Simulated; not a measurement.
A 65-atom cell of Be interstitial in zinc-blende InAs, charge 0, off equilibrium (a step of a relaxation). These are PBE, PAW (plane waves to 420 eV) values and carry that method's errors. 2×2×2 shifted k-points, no spin polarisation. The relaxation began from host sites, with small random moves. Other starts of this defect can end lower.

```
65
Lattice="12.371 0.000 0.000 0.000 0.000 -12.371 0.000 12.371 0.000" Properties=species:S:1:pos:R:3 pbc="T T T"
In     0.113     0.111    -0.130
In    -0.229     3.064    -3.126
In     3.164     3.173     0.335
In     3.079    -0.238    -3.133
As     1.595     4.434    -1.563
As     1.563     1.561    -4.502
As     4.442     1.591    -1.564
As     4.647     4.648    -4.670
In    -0.016     6.104     0.009
In    -0.048     9.216    -3.102
In     3.092     9.218     0.030
In     3.095     6.124    -3.102
As     1.523    10.719    -1.542
As     1.546     7.703    -4.616
As     4.612     7.702    -1.554
As     4.700    10.773    -4.696
In    -0.012    -0.014    -6.140
In    -0.043     3.084    -9.232
In     3.085     3.085    -6.154
In     3.087    -0.043    -9.232
As     1.540     4.614    -7.721
As     1.538     1.540   -10.743
As     4.614     1.540    -7.718
As     4.752     4.749   -10.717
In     0.019     6.214    -6.220
In    -0.011     9.298    -9.314
In     3.070     9.243    -6.189
In     3.062     6.218    -9.220
As     1.524    10.808    -7.699
As     1.522     7.681   -10.832
As     4.651     7.744    -7.723
As     4.601    10.801   -10.812
In     6.104    -0.019     0.009
In     6.122     3.096    -3.103
In     9.218     3.092     0.030
In     9.214    -0.048    -3.103
As     7.701     4.612    -1.554
As     7.703     1.546    -4.616
As    10.717     1.523    -1.540
As    10.781     4.693    -4.689
In     6.239     6.240    -0.032
In     6.194     9.234    -3.074
In     9.316     9.314     0.011
In     9.239     6.189    -3.074
As     7.684    10.817    -1.526
As     7.733     7.729    -4.649
As    10.819     7.683    -1.526
As    10.810    10.809    -4.619
In     6.219     0.018    -6.223
In     6.221     3.059    -9.217
In     9.248     3.071    -6.185
In     9.301    -0.013    -9.316
As     7.747     4.648    -7.723
As     7.682     1.521   -10.832
As    10.809     1.521    -7.698
As    10.803     4.601   -10.812
In     6.194     6.190    -6.195
In     6.189     9.283    -9.284
In     9.282     9.279    -6.192
In     9.284     6.188    -9.285
As     7.752    10.822    -7.756
As     7.763     7.762   -10.822
As    10.823     7.748    -7.754
As    10.906    10.902   -10.899
Be     2.316     2.312    -2.170
```

Task: Which atoms (counted from 1) feel the largest forces, and how much energy is released by the end of this relaxation?

Result: 
```csv
atom,Fx,Fy,Fz,size (eV/Å)
Be65,0.25,0.22,-0.46,0.57
In1,-0.20,-0.19,0.23,0.36
As6,0.11,0.08,0.21,0.25
In3,-0.06,-0.10,-0.07,0.14
In2,-0.07,0.11,-0.01,0.13
As7,-0.08,0.06,-0.03,0.11
```
Relaxation lowers the energy by 0.37 eV.
